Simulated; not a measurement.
This concerns the energy of the reaction as written. Reaction: 4 Se (P3₁21) + 2 Pt (fcc) → cell A. A negative value means that the right-hand side lies lower.

Cell A: a slab of PtSe2 (CdI2 type, P-3m1) cut along (0001), 6 atoms, hexagonal cell of 3.77 Å (12.3 Å²), symmetry P-3m1 within 0.02 Å, 7.5 Å thick under 16 Å of vacuum, in-plane vectors held at the crystal's; planes from bottom to top: (Se | Pt | Se) × 2, in two layers with no bond between them; all atoms within 0.5 Å of the crystal's sites, in a cell too small to show a reconstruction; spin state with PBE: run without spin, k-point mesh 9×9×1.
```
CELL_PARAMETERS angstrom
      3.77122     0.00000     0.00000
     -1.88561     3.26598     0.00000
      0.00000     0.00000    22.99942
ATOMIC_POSITIONS crystal
  Pt 0.00000 0.00000 0.39401
  Se 0.66667 0.33333 0.55077
  Se 0.33333 0.66667 0.44923
  Pt 0.00000 0.00000 0.60599
  Se 0.66667 0.33333 0.33751
  Se 0.33333 0.66667 0.66249
```

Reference: Se (P3₁21), 3 atoms in the cell, k-point mesh 12×12×8 on the run's own vectors. Conventional cell: a = 4.066 Å, b = 4.066 Å, c = 5.130 Å, α = 90.00°, β = 90.00°, γ = 120.00°.

Reference: Pt (fcc, Fm-3m), 1 atom in the cell, k-point mesh 26×26×26 on the run's own vectors. Conventional cell: a = 3.9300 Å, b = 3.9300 Å, c = 3.9300 Å, α = 90.00°, β = 90.00°, γ = 90.00°.

All numbers come from an electronic-structure code, plane waves with PAW, its PAW set soft_1, cutoff 420 eV, 500 eV for r2SCAN. The structures are at rest with PBE+D3(BJ), within the held lattices; other levels are single points on them. HSE06 runs on coarser k-point meshes, mended by the PBE difference between the two meshes. Some cells are metallic or hold partly filled levels, where a hybrid on a coarse mesh is less sure. Neutral cells; Fermi-Dirac smearing of at most 0.10 eV in the solids, energies taken to zero width. The lattices are those relaxed with PBE+D3(BJ), so at other levels the solids can be strained, which adds to the spread. A dispersion term (D3(BJ), or D4 for r2SCAN) was computed beside these levels and is taken off wherever the name lacks it. Space groups of crystals are read within 0.01 Å. Static lattices, no vibrational contributions. The structures are the rest points that the relaxations reached, not proven lowest. Spin-orbit coupling is left out. Values are for these cell sizes.

**Question.** Predict the value from r2SCAN.

**Answer.** -2.74 eV, for 4 Se (P3₁21) + 2 Pt (fcc) → cell A.

**Question.** How does the value move with the functional?

**Answer.** 
```tsv
Method	value (eV)	less r2SCAN
PBE	-2.41	0.33
PBE+D3(BJ)	-1.73	1.01
r2SCAN+D4	-2.47	0.27
HSE06	-3.11	-0.37
```

The levels shown span 1.38 eV, from HSE06 (-3.11) to PBE+D3(BJ) (-1.73).
